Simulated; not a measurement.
Consider GeSe in the GeS type structure (space group Pnma, No. 62; layered, stacked along the Cartesian x axis).

```xyz
8
Lattice="10.5197 0.0000 0.0000 0.0000 3.8237 0.0000 0.0000 0.0000 4.1429" Properties=species:S:1:pos:R:3 pbc="T T T"
Ge     6.4829     2.8678     2.4751
Ge     9.2967     0.9559     0.4037
Ge     4.0369     0.9559     1.6677
Ge     1.2230     2.8678     3.7392
Se     3.7551     2.8678     4.1105
Se     1.5047     0.9559     2.0390
Se     6.7646     0.9559     0.0324
Se     9.0150     2.8678     2.1038
```

Levels (PAW): PBEsol-D3(BJ) (420 eV, scalar-relativistic without spin-orbit coupling); PBEsol+SOC (420 eV, noncollinear with spin-orbit coupling).

The geometry is relaxed with PBEsol-D3(BJ).

- PBEsol-D3(BJ) gap character = indirect, Γ–Z (67 % along) → Γ–Z (17 % along)
- PBEsol-D3(BJ) band gap = 0.11 eV
- PBEsol-D3(BJ) width of the top valence band = 1.97 eV

With PBEsol+SOC at the same geometry, the gap character is still indirect, Γ–Z (67 % along) → Γ–Z (17 % along); the band gap falls by 0.02 eV (0.11 eV → 0.09 eV); the width of the top valence band hardly moves (1.97 eV against 1.98 eV).

Single points use the geometry relaxed with PBEsol-D3(BJ). Differences between runs with and without spin-orbit coupling are approximate. Whether these cells are dynamically stable was not tested. The small gap belongs to this level and its relaxed cell, which is too compact: real GeSe is a semiconductor with a much larger gap.
